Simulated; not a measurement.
Gap of a bare LiF wire along [100], square section, 32 atoms a period at several levels, all on one geometry.

Levels: PBE (plane waves to 420 eV, PAW); r2SCAN (plane waves to 500 eV, PAW); the program with HSE06. Unmarked values and the geometry are of the first. Mesh 1×1×8. No spin polarisation. Periodic along z alone, with about 11 Å of vacuum beside it. An idealised model, cut from the bulk lattice. It keeps the symmetry and period of its start, so it need not be a minimum against all distortions. HSE06 ran on a 1×1×5 mesh and at PBE's edge points.

| level | gap (eV) |
|---|---|
| PBE | 6.82 |
| r2SCAN | 7.69 |
| HSE06 | (withheld) |

Fill in the missing entries.


- HSE06, gap (eV): 8.60
